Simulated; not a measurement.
# InP, response to strain

The parent structure is InP in the zinc blende structure (space group F-43m, No. 216; a = 5.960 Å). Axes: x, y, z lie along the cube axes.

Strains are applied to the cell and any free atomic positions relax; under biaxial strain the out-of-plane vector relaxes too; under stress the whole cell relaxes.

All numbers come from PBE (PAW, no spin-orbit coupling), earlier PAW set.

| change | band gap | shortest interatomic distance |
|---|---|---|
| base | 0.44 eV | 2.581 Å |
| biaxial strain −3.70 %, plane normal [001], relaxed out of plane | 0.49 eV | 2.551 Å |
| isotropic strain −5.47 % | 1.35 eV | 2.440 Å |
| isotropic strain −5.28 % | 1.32 eV | 2.444 Å |
| uniaxial strain ε_yy = +3.58 % | 0.19 eV | 2.612 Å |
| uniaxial strain ε_zz = +0.46 % | 0.41 eV | 2.585 Å |
| uniaxial strain ε_zz = +3.12 % | 0.22 eV | 2.608 Å |
| uniaxial stress, 5 GPa compression along z | 0.11 eV | 2.566 Å |
| uniaxial stress, 0.5 GPa compression along x | 0.42 eV | 2.578 Å |
| uniaxial stress, 3 GPa tension along z | 0.22 eV | 2.597 Å |

Stability under load was not tested beyond the relaxation. A zero or small gap of InP under uniaxial strain ε_yy = +3.58 %, InP under uniaxial strain ε_zz = +3.12 %, InP under uniaxial stress, 5 GPa compression along z and InP under uniaxial stress, 3 GPa tension along z can be the functional's error rather than a property of the material.
